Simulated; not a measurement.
The parent structure is BeSe in the zinc blende structure (space group F-43m, No. 216; a = 5.178 Å). Axes: x, y, z lie along the cube axes.

All numbers come from an electronic-structure code, PBE, PAW, cutoff 420 eV, spin-orbit coupling left out.

Strains are applied to the cell and any free atomic positions relax; under biaxial strain the out-of-plane vector relaxes too.

One change was made to it. Results:

| quantity | base | after |
|---|---|---|
| volume per atom | 17.35 Å³ | 16.70 Å³ |
| energy relative to the base (free energy F) | 0 meV/atom | +14 meV/atom |
| band gap | 2.67 eV | 2.37 eV |
| pressure (mean of the normal stresses, compression positive) | 0.00 GPa | 3.07 GPa |

### Question
What was done to the base?
A. biaxial strain −0.62 %, plane normal [001], relaxed out of plane
B. uniaxial strain ε_yy = +4.02 %
C. biaxial strain −2.97 %, plane normal [001], relaxed out of plane

### Answer
C, biaxial strain −2.97 %, plane normal [001], relaxed out of plane. For comparison, the band gap in the other runs: uniaxial strain ε_yy = +4.02 % gives 2.60 eV; biaxial strain −0.62 %, plane normal [001], relaxed out of plane gives 2.61 eV.

Whether these cells are dynamically stable was not tested.
